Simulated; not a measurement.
Base system: ZrO2 (space group P2_1/c, No. 14; a = 5.154 Å, b = 5.226 Å, c = 5.331 Å, α = γ = 90.00°, β = 99.41°).

The values are results of plane-wave PAW DFT at the r2SCAN level (unnamed code 500 eV), without spin-orbit coupling, not measurements.

Before the change:

Smallest direct gap: 4.23 eV
Band gap: 4.16 eV
Gap character: indirect, Γ → Y₂

One thing is altered: the cell is scaled by 0.9544 in all directions; the atoms relax in the strained cell.

Q: What happens to the smallest direct gap?

A: The smallest direct gap grows by 0.597 eV to 4.82 eV.

Q: What does the calculation give for the band gap after the change?

A: The band gap goes up by 0.607 eV, from 4.16 eV to 4.76 eV.

Q: What happens to the gap character?

A: The gap character changes from indirect, Γ → Y₂ to indirect, Y₂ → k = (0.400, 0, 0.400) in the run's primitive reciprocal basis.

Stability against distortions was not tested. Under isotropic strain −4.56 % oxygen atoms moved by over 0.3 Å within the cell while the Zr atoms hardly shifted, so the response is not a plain elastic one.
